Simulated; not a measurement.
Given:

End structure of a constructed model of the (111)B surface of zinc-blende AlP (in the relaxation 1 Al–P, 2 P–P bonds formed), P-terminated, 2x2 P adatom started at T1 (atop a surface P), which slid in the relaxation to the site above a second-layer Al, bonded to three surface P (bottom of the slab: 3 H on 4 bottom sites):

```
CELL_PARAMETERS angstrom
      7.78987     0.00000     0.00000
     -3.89494     6.74623     0.00000
      0.00000     0.00000    33.50000
ATOMIC_POSITIONS crystal
  Al 0.32887 0.17064 0.28554
  Al 0.84178 0.17064 0.28554
  Al 0.32885 0.65770 0.28553
  Al 0.83317 0.66635 0.30395
  P  0.16651 0.33301 0.31298
  P  0.66248 0.32496 0.31178
  P  0.17456 0.83703 0.31178
  P  0.66247 0.83703 0.31178
  Al 0.16667 0.33333 0.38335
  Al 0.66667 0.33333 0.38335
  Al 0.16667 0.83333 0.38335
  Al 0.66667 0.83333 0.38335
  P  0.00000 0.00000 0.40708
  P  0.50000 0.00000 0.40708
  P  0.00000 0.50000 0.40708
  P  0.50000 0.50000 0.40708
  Al 0.99857 0.99715 0.47879
  Al 0.49950 0.99901 0.47692
  Al 0.99853 0.50018 0.47879
  Al 0.50166 0.50018 0.47879
  P  0.33556 0.16305 0.50122
  P  0.82750 0.16305 0.50122
  P  0.33548 0.67096 0.50125
  P  0.83289 0.66577 0.50449
  Al 0.33955 0.15843 0.57235
  Al 0.81888 0.15843 0.57235
  Al 0.33956 0.67911 0.57239
  Al 0.83263 0.66525 0.57660
  P  0.16600 0.33199 0.58197
  P  0.66545 0.33090 0.60108
  P  0.16697 0.83244 0.60109
  P  0.66548 0.83244 0.60109
  Al 0.16576 0.33151 0.64927
  Al 0.65105 0.30210 0.67434
  Al 0.19570 0.84665 0.67433
  Al 0.65095 0.84665 0.67433
  P  0.01824 0.03649 0.68806
  P  0.49925 0.99849 0.70714
  P  0.01833 0.47927 0.68799
  P  0.46094 0.47927 0.68799
  H  0.33170 0.16781 0.23808
  H  0.83611 0.16781 0.23808
  H  0.33166 0.66331 0.23808
  P  0.16593 0.33186 0.72786
```

Set-up: 44 atoms, 17.3 Å thick at the start with caps and adatoms; mesh 3x3x1; 0.025 eV smearing; dipole correction on; 8 atoms held, the rest relaxed; symmetry of the start imposed; no spin, no spin-orbit, no U. In PBE it is, or lies within 0.01 eV a 1x1 cell of, the lowest of the 2 structures of its composition computed so far; subsurface sites and larger cells were not tried.

Question: What highest filled level below the top vacuum level does the program with PBE give?

Answer: 5.69 eV

Question: Estimate the gap of the slab on its k-mesh that PBE returns for this input.

Answer: 1.05 eV
